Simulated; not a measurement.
Si (diamond structure, its symmetry lowered to Imma by the stress), PBEsol with spin-orbit coupling, rigid bands: Condition of this run: uniaxial stress along [110] of -2 GPa (compression positive) (the target of the relaxation). band gap 0.34 eV, N_c = 1.25e19 cm⁻³ and N_v = 1.05e19 cm⁻³ at 300 K, conductivity masses along x (a = (0.02, 2.73, 2.70) Å; b = (2.73, 0.02, 2.70) Å; c = (2.75, 2.75, 0.00) Å) of 0.213 mₑ (electrons) and 0.340 mₑ (holes). Take k_BT = 0.02585 eV.

### Question
Find the intrinsic carrier density and the intrinsic Fermi level.

### Answer
n_i = √(N_c N_v) exp(−E_g/2k_BT) = 1.15e19 × exp(−6.58) = 1.6e16 cm⁻³. The level lies (k_BT/2) ln(N_v/N_c) = -2 meV from mid-gap (positive towards the conduction band). Each 0.1 eV added to the gap lowers n_i by a factor of 6.9.

### Question
A film of it is 5 nm thick, with its normal along x. Estimate the confinement energies in an infinite well.

### Answer
ħ²π²/(2m t²) = 0.376 eV·nm²/(m/mₑ × t²) gives 70.6 meV for electrons and 44.2 meV for holes, so the gap would widen to about 0.45 eV. Finite barriers and nonparabolic bands lower this, and with several valleys or bands the heaviest mass along the normal sets the lowest level, not this average.

### Question
What thermal injection velocity √(2k_BT/πm) limits a ballistic channel along x?

### Answer
1.17e7 cm/s for electrons and 9.23e6 cm/s for holes, a ratio of √(m_h/m_e) = 1.26, for dilute carriers.

Rigid, parabolic bands with the computed gap, which PBEsol makes too small, so that n_i comes out far too high; masses take one relaxation time for all states.
